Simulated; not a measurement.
**A computed series for BaTiO3: carrier doping**

Take BaTiO₃ (space group P4mm, No. 99; a = 3.9728 Å, c = 4.1123 Å) as the base.

Carriers are added at fixed cell with a uniform background; the Fermi–Dirac width is that of 300 K.

Calculations: r2SCAN, PAW, 500 eV (no spin-orbit coupling), earlier PAW set.

Notes on the quantities. Fermi level from band edge: Fermi level relative to the doped band's edge (positive inside the band; to 0.05 eV).

```csv
case,Fermi level from band edge,gap between the host's bands,largest internal atomic displacement
undoped,–,2.23 eV,–
electrons 2.0×10^21 cm⁻³,+0.35 eV,2.37 eV,0.015 Å
electrons 3.0×10^21 cm⁻³,+0.30 eV,2.42 eV,0.046 Å
electrons 1.0×10^22 cm⁻³,+0.65 eV,2.91 eV,0.128 Å
electrons 2.0×10^22 cm⁻³,+1.10 eV,3.63 eV,0.128 Å
holes 2.0×10^21 cm⁻³,+0.20 eV,2.37 eV,–
holes 3.0×10^21 cm⁻³,+0.25 eV,2.41 eV,–
holes 1.0×10^22 cm⁻³,+0.35 eV,2.57 eV,0.015 Å
holes 2.0×10^22 cm⁻³,+0.45 eV,2.72 eV,0.044 Å
```

Carriers are added with a uniform compensating background; total energy and stress of such cells depend on the potential's zero and are not compared; many-body gap narrowing is missing at this level. No phonon test of stability was made. The final runs are not spin-polarised.
